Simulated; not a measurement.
K2S is modelled in the cubic space group Fm-3m (No. 225), the anti-fluorite structure, Pearson symbol cF12. Conventional cell: a = 7.3359 Å, b = 7.3359 Å, c = 7.3359 Å, α = 90.00°, β = 90.00°, γ = 90.00°. K on 8c is coordinated by 4 S at 3.177 Å (tetrahedral). S on 4a sees 8 K at 3.177 Å (cubic). (Neighbours: up to the widest gap in distance over summed covalent radii, below 1.35, at either atom; cation-cation and far metal-metal contacts left out.)
(The calculation used a cell of 3 atoms; values per cell refer to that cell.)

Levels: band masses from PBEsol, rigid bands; dielectric response from LDA run with an electronic-structure code.

Problem. Estimate the Fröhlich constants and the polar-limited mobilities at 300 K.

Solution. electrons: mass 0.36 mₑ, α = 1.74, about 42 cm²/(V·s) by Feynman's variational polaron with Hellwarth and Biaggio's mobility; holes: mass 12.0 mₑ, α = 10.0, strong coupling, small polarons and hopping likely (ε∞ 3.2, static ε 5.8, LO 30 meV).

Model: isotropic Fröhlich coupling of one parabolic band to one effective longitudinal optical (LO) phonon, from the dielectric constants and phonon modes at the zone centre, chosen so that α equals the sum over the polar modes. Acoustic, nonpolar, intervalley and impurity scattering are left out, and they lower the mobility further; with several valleys or bands the averaged mass is a rough stand-in. Semilocal functionals tend to overestimate ε∞, which makes α low and the mobility high.

Formula and space group known from diffraction (Crystallography Open Database), not checked to be the room-temperature form: K2S (Fm-3m).
